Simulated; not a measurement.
**Short convergence ladders for CaSiAu (P-6m2, 3 atoms in the cell)**

```
CELL_PARAMETERS angstrom
      4.30595     0.00000     0.00000
     -2.15298     3.72906     0.00000
      0.00000     0.00000     3.92279
ATOMIC_POSITIONS crystal
  Ca 0.00000 0.00000 0.00000
  Si 0.66667 0.33333 0.50000
  Au 0.33333 0.66667 0.50000
```

Base method: LDA (PW92), default PAW files made with PBE (plane waves).

Base settings: basis.ecutwfc = 420 eV; kpoints.mp_grid.grid = 9 9 9; hamiltonian.xc = lda; hamiltonian.pseudopotentials = {kind: paw} (the program's default PAW files); scf.occupations.method = fermi_dirac; scf.occupations.width = 0.1 eV.

Core times come from one kind of shared machine, to one figure; runs under 30 s give none.

**Zone-centre phonons against the cutoff**

In this ladder: phonons.method = dfpt.

The mesh stays at the base's, so the ladder's end is converged at best in this setting alone.

Frequencies are those of the unrelaxed cell, without the LO-TO term of polar crystals.

Only quantities that move along the ladder and can be compared are tabulated.

| basis.ecutwfc | highest zone-centre frequency (cm⁻¹) | lowest optical frequency (cm⁻¹) | core time / last (rough) |
|---|---|---|---|
| 210 eV | 289.1 | 150.0 | 0.2 |
| 250 eV | 277.4 | 116.7 | 0.3 |
| 295 eV | 280.7 | 131.7 | 0.4 |
| 355 eV | 282.6 | 132.1 | 0.5 |
| 420 eV | 282.3 | 132.0 | 0.6 |
| 630 eV | 282.3 | 132.0 | 1 |

Coarsest basis.ecutwfc that holds the highest zone-centre frequency within 1 cm⁻¹ of the last step, with all finer ones: 355 eV; the step before is off by 1.6 cm⁻¹.

Coarsest basis.ecutwfc that holds the lowest optical frequency within 2 cm⁻¹ of the last step, with all finer ones: 295 eV, at about 0.4 of the last step's time; the step before is off by 15 cm⁻¹.

**Zone-centre phonons against the mesh**

In this ladder: phonons.method = dfpt.

Frequencies are those of the unrelaxed cell, without the LO-TO term of polar crystals.

Only quantities that move along the ladder and can be compared are tabulated.

```tsv
kpoints.mp_grid.grid	highest zone-centre frequency (cm⁻¹)	lowest optical frequency (cm⁻¹)	core time / last (rough)
3 3 3	298.8	133.4	–
5 5 4	283.1	127.7	–
7 7 7	278.3	134.2	0.03
11 11 10	281.6	132.3	0.09
16 16 15	282.0	132.1	0.3
20 20 19	281.5	132.2	1
```

Coarsest kpoints.mp_grid.grid that holds the highest zone-centre frequency within 10 cm⁻¹ of the last step, with all finer ones: 5 5 4; the step before is off by 17 cm⁻¹.

Coarsest kpoints.mp_grid.grid that holds the lowest optical frequency within 1 cm⁻¹ of the last step, with all finer ones: 11 11 10, at about 0.09 of the last step's time; the step before is off by 2.0 cm⁻¹.

**The force threshold of a relaxation**

On CaSiAu (P3m1, 3 atoms in the cell): one atom moved by 0.15 angstrom.

In this ladder: relax = atoms.

The mesh stays at the base's, so the ladder's end is converged at best in this setting alone.

Only quantities that move along the ladder and can be compared are tabulated.

| relax.f_tol | largest force left (eV/Å) | relaxation steps |
|---|---|---|
| 0.2 eV/Å | 0.0362 | 2 |
| 0.05 eV/Å | 0.0362 | 3 |
| 0.02 eV/Å | 0.0010 | 3 |
| 0.005 eV/Å | 0.0010 | 4 |
| 0.001 eV/Å | 0.0010 | 4 |

Coarsest relax.f_tol that holds the largest force left within 0.02 eV/Å of the last step, with all finer ones: 0.02 eV/Å; the step before is off by 0.035 eV/Å.

On the base run: the starting cell comes from a database of computed structures (which also holds hypothetical and non-ambient phases and stackings), without a prior relaxation at this level. Its lattice was rescaled by up to half a per cent. In the base run, with a pressure of about -3 GPa the cell is away from its equilibrium volume at this level.

Keys are those of the program.
